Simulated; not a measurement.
**Pressure series in YN**

The parent structure is YN in the rock salt structure (space group Fm-3m, No. 225).

```
CELL_PARAMETERS angstrom
      0.00000     2.45292     2.45292
      2.45292     0.00000     2.45292
      2.45292     2.45292     0.00000
ATOMIC_POSITIONS crystal
  Y  0.50000 0.50000 0.50000
  N  0.00000 0.00000 0.00000
```

Cell and atoms are relaxed at each pressure.

All numbers come from Kohn–Sham DFT with the PBE functional, run with PAW and 420 eV plane waves, no spin-orbit coupling.

```csv
variant,width of the top valence band,smallest direct gap,band gap,electron mass
base,2.22 eV,0.61 eV,0.21 eV,"1.3 mₑ along k, 0.11 mₑ across (at X)"
pressure −2 GPa,2.19 eV,0.64 eV,0.23 eV,"1.3 mₑ along k, 0.12 mₑ across"
pressure −1 GPa,2.20 eV,0.62 eV,0.22 eV,"1.3 mₑ along k, 0.11 mₑ across (at X)"
pressure 0.3 GPa,2.22 eV,0.60 eV,0.21 eV,"1.3 mₑ along k, 0.11 mₑ across (at X)"
pressure 0.7 GPa,2.23 eV,0.60 eV,0.20 eV,"1.3 mₑ along k, 0.11 mₑ across (at X)"
pressure 1.5 GPa,2.24 eV,0.59 eV,0.20 eV,"1.3 mₑ along k, 0.11 mₑ across (at X)"
pressure 3 GPa,2.27 eV,0.56 eV,0.18 eV,"1.3 mₑ along k, 0.10 mₑ across (at X)"
pressure 5 GPa,2.30 eV,0.53 eV,0.16 eV,"1.3 mₑ along k, 0.098 mₑ across (at X)"
pressure 7.5 GPa,?,?,?,?
pressure 10 GPa,2.37 eV,0.46 eV,0.11 eV,"1.3 mₑ along k, 0.086 mₑ across"
```

Complete the table.


- pressure 7.5 GPa, width of the top valence band: 2.34 eV
- pressure 7.5 GPa, smallest direct gap: 0.50 eV
- pressure 7.5 GPa, band gap: 0.14 eV
- pressure 7.5 GPa, electron mass: 1.3 mₑ along k, 0.092 mₑ across (at X)

Load acts through the strain it causes; cell and atoms are relaxed under it. Effective masses come from finite differences of ±0.01 Å⁻¹. Along k means along the line from Γ to the band edge. Stability against distortions was not tested. No other phases were tried under pressure. The base started in Pnma and relaxed to Fm-3m at this level. The zero or small gap of YN can change with the level of theory.
